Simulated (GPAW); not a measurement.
**A short convergence ladder for SrO (Fm-3m, 2 atoms in the cell)**

```yaml
crystal:
  lattice:
    - [0.00000, 2.56710, 2.56710]
    - [2.56710, 0.00000, 2.56710]
    - [2.56710, 2.56710, 0.00000]
  atoms:
    - { symbol: Sr, position: [0.00000, 0.00000, 0.00000] }
    - { symbol: O, position: [0.50000, 0.50000, 0.50000] }
```

Base method: PBEsol, GPAW PAW datasets PBEsol (made by gpaw-setup) (plane waves; GPAW).

Base settings: mode = pw; ecut = 950 eV; xc = PBEsol; kpts = 5 5 5; mesh shift (steps) = 0 0 0; occupations.name = fermi-dirac; occupations.width = 0.05 eV; nbands = -6; convergence.density = 1e-05 e/electron; convergence.bands = -4.

Core times come from one kind of shared machine, to one figure; runs under 30 s give none. They scatter by about a factor of two between runs with the same number of relaxation steps, so they don't show what a tighter threshold costs; the step count does.

**The force threshold of a relaxation**

On SrO (I4mm, 2 atoms in the cell): one atom moved by 0.15 angstrom.

In this ladder: optimizer = LBFGS.

The mesh stays at the base's, so the ladder's end is converged at best in this setting alone.

Only quantities that move along the ladder and can be compared are tabulated.

```csv
fmax,free energy less the last step's (meV/atom),largest force left (eV/Å),relaxation steps,core time / last (rough)
0.2 eV/Å,0.51,0.0670,2,0.7
0.1 eV/Å,0.51,0.0670,2,–
0.05 eV/Å,0.01,0.0120,3,1
0.03 eV/Å,0.01,0.0120,3,0.6
0.02 eV/Å,0.01,0.0120,3,0.5
0.01 eV/Å,0.00,0.0041,4,0.9
0.005 eV/Å,0.00,0.0041,4,0.5
0.002 eV/Å,0.00,0.0009,6,0.8
0.001 eV/Å,0.00,0.0009,6,1
```

Coarsest fmax that holds the largest force left within 0.02 eV/Å of the last step, with all finer ones: 0.05 eV/Å; the step before is off by 0.066 eV/Å.

Coarsest fmax that holds the free energy within 0.1 meV/atom of the last step, with all finer ones: 0.05 eV/Å; the step before is off by 0.51 meV/atom.

Two neighbours can agree and both be off: 0.2 eV/Å and 0.1 eV/Å differ by 0.00 meV/atom in the free energy, yet lie about 0.51 meV/atom from the last step.

The cell is held fixed and only the atoms move. In the base run its pressure is just 0.015 GPa, so the lattice is close to equilibrium at these settings.
